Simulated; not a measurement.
Results of PBEsol (PAW) for CdSiAs₂ (I-42d, No. 122, 8 atoms in the cell; start mp-3078).

Run with plane-wave cutoff 520 eV, 8×8×8 k mesh, Fermi–Dirac smearing 0.01 eV, scalar-relativistic PAW data made under PBE.

Cell (relaxed at this level):

```yaml
crystal:
  lattice:
    - [-2.93819, 2.93819, 5.47976]
    - [2.93819, -2.93819, 5.47976]
    - [2.93819, 2.93819, -5.47976]
  atoms:
    - { symbol: Cd, position: [0.75000, 0.25000, 0.50000] }
    - { symbol: Cd, position: [0.00000, 0.00000, 0.00000] }
    - { symbol: Si, position: [0.25000, 0.75000, 0.50000] }
    - { symbol: Si, position: [0.50000, 0.50000, 0.00000] }
    - { symbol: As, position: [0.58776, 0.12500, 0.96276] }
    - { symbol: As, position: [0.87500, 0.83776, 0.46276] }
    - { symbol: As, position: [0.16224, 0.62500, 0.03724] }
    - { symbol: As, position: [0.37500, 0.41224, 0.53724] }
```

Q: Give the computed band gap and bulk modulus.

A: 
- band gap: 0.60 eV (on the SCF k mesh)
- bulk modulus: 67.2 GPa

Note: the relaxation could not lower the start's symmetry, so the cell can be a saddle point above a distorted one; the bulk modulus is −V dP/dV from two relaxed cells at ±2 % in volume.

Spin–orbit coupling is not included.

Computed values are for the static lattice.

Cost on a shared machine: around 7 core-minutes (rough).

A start named mp-… is a Materials Project structure, which need not be a measured phase.
